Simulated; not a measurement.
## Response to strain in TiB2

The reference is TiB₂ (space group P6/mmm, No. 191; relaxed with 0.1 eV smearing).

```xyz
3
Lattice="3.0324 0.0000 0.0000 -1.5162 2.6261 0.0000 0.0000 0.0000 3.2238" Properties=species:S:1:pos:R:3 pbc="T T T"
Ti     0.0000     0.0000     0.0000
B      1.5162     0.8754     1.6119
B      0.0000     1.7507     1.6119
```

Cartesian axes are those of the cell as printed.

Strains are applied to the cell and any free atomic positions relax.

Method: DFT with PBE, PAW potentials and a 420 eV plane-wave cutoff, no SOC.

Candidates:
(a) uniaxial strain ε_xx = −2.00 %
(b) uniaxial strain ε_xx = +1.00 %
(c) uniaxial strain ε_xx = +2.50 %

Notes on the quantities. energy relative to the base: free energy F.

Q: Order them by energy relative to the base, lowest first.

A: (b) uniaxial strain ε_xx = +1.00 % (+1.7 meV/atom), (a) uniaxial strain ε_xx = −2.00 % (+7.2 meV/atom), (c) uniaxial strain ε_xx = +2.50 % (+10 meV/atom)

Stability against distortions was not tested. The final runs are not spin-polarised.
